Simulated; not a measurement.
Response to strain in C

Take C in the diamond structure (space group Fd-3m, No. 227; a = 3.5603 Å) as the base. Axes: x, y, z lie along the cube axes.

Strains are applied to the cell and any free atomic positions relax; under biaxial strain the out-of-plane vector relaxes too; under stress the whole cell relaxes.

All numbers come from r2SCAN, without spin-orbit coupling, earlier PAW set.

Notes on the quantities. pressure: mean of the normal stresses, compression positive; energy relative to the base: free energy F; electron mass: principal values.

```csv
change,pressure,energy relative to the base,electron mass,band gap
base,0.00 GPa,0 meV/atom,"0.28, 0.28, 1.6 mₑ (off the special points)",4.36 eV
"biaxial strain −3.51 %, plane normal [001], relaxed out of plane",32.23 GPa,+56 meV/atom,"0.27, 0.28, 1.5 mₑ (off the special points)",3.90 eV
"biaxial strain +0.21 %, plane normal [110], relaxed out of plane",-1.76 GPa,+0.2 meV/atom,"0.27, 0.27, 1.6 mₑ (off the special points)",4.33 eV
uniaxial strain ε_xx = +0.79 %,-3.48 GPa,+1.2 meV/atom,"0.28, 0.28, 1.5 mₑ (off the special points)",4.24 eV
uniaxial strain ε_xx = +3.77 %,-15.48 GPa,+27 meV/atom,"0.27, 0.28, 1.4 mₑ (off the special points)",3.79 eV
uniaxial strain ε_zz = −4.26 %,[?],[?],"0.27, 0.27, 1.4 mₑ (off the special points)",[?]
tensor shear ε_yz = +3.39 %,2.34 GPa,+48 meV/atom,–,3.59 eV
"uniaxial stress, 3 GPa tension along x",–,+0.1 meV/atom,"0.28, 0.28, 1.5 mₑ (off the special points)",4.32 eV
tensor shear ε_xy = +0.83 %,0.14 GPa,+2.8 meV/atom,"0.24, 0.33, 1.6 mₑ (off the special points)",4.31 eV
tensor shear ε_xy = +0.96 %,0.19 GPa,+3.8 meV/atom,"0.24, 0.34, 1.7 mₑ (off the special points)",4.30 eV
```

Problem. What belongs in the blanks?

Solution. 
- uniaxial strain ε_zz = −4.26 %, pressure: 21.26 GPa
- uniaxial strain ε_zz = −4.26 %, energy relative to the base: +37 meV/atom
- uniaxial strain ε_zz = −4.26 %, band gap: 3.27 eV

A biaxial case was relaxed in a doubled cell and then solved in the primitive one. Effective masses come from finite differences of ±0.01 Å⁻¹ about the lowest sampled k-point, which can lie slightly off the true band minimum and moves between rows (0.71 of the way from Γ to X in the base, 0.75 under small strains), so small changes in the largest electron mass are not a reliable effect of strain. Beyond what the load breaks, stability against distortions was not tested. Labels are those of the standard path for the cell's own space group.
